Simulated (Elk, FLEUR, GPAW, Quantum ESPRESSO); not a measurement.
**One structure in several programs: EuO (Fm-3m, 2 atoms in the cell)**

Self-consistent single point, at a second geometry (lattice scaled by 0.98). First geometry:

```yaml
crystal:
  lattice:
    - [0.00000, 2.57283, 2.57283]
    - [2.57283, 0.00000, 2.57283]
    - [2.57283, 2.57283, 0.00000]
  atoms:
    - { symbol: Eu, position: [0.00000, 0.00000, 0.00000], spin: 7.0 }
    - { symbol: O, position: [0.50000, 0.50000, 0.50000] }
```
(The spins are starting values, not results.)

Shared settings, as Quantum ESPRESSO writes them: occupations = smearing; smearing = fermi-dirac; degauss = 0.0099958 Ry; nspin = 2; K_POINTS = automatic 9 9 9 0 0 0. Potentials and cutoffs stand in the table.

| code | model | ΔF from the first geometry (meV/atom) | size of the net moment (μB/atom) | cutoff |
|---|---|---|---|---|
| GPAW | PBE, GPAW PAW datasets PBE (gpaw-data 1.0.1) | -8.4 | 3.45 | 950 eV |
| Elk | PBE, all-electron FP-LAPW, Elk's shipped species files, APW+lo basis with extra local orbitals | -18.3 | 3.46 | rgkmax 8 |
| FLEUR | PBE, all-electron FLAPW (FLEUR), scalar-relativistic valence | -6.9 | 3.45 | Kmax 3.8 1/bohr |
| Quantum ESPRESSO | PBE, SSSP 1.1.2 efficiency (PBE) pseudopotentials | -10.9 | 3.44 | 55 Ry |

On GPAW's run: spin-orbit coupling is off. With one magnetic atom in the cell only a parallel order is possible. With U or open f shells several self-consistent states can exist. The f electrons are in the valence without U or exact exchange, which can misplace them near the Fermi level. Spin-orbit terms, which matter for f shells, are left out.

The spread over the programs that give each value: ΔF from the first geometry within 11.4 meV/atom; size of the net moment within 0.02 μB/atom.

Elk and FLEUR treat all electrons, but the usual bases taken here (sphere radii, linearisation, local orbitals, empty states) were not tested for convergence, so the values are no reference for the others. 

The starting cell comes from a database of computed structures (which also holds hypothetical and non-ambient phases and stackings), without a prior relaxation at this level. Its lattice was rescaled by a random factor within 2.5 % of one. For this run, on top of that: lattice scaled by 0.98.

Left out of this page: unnamed code (with a known weakness of the program).
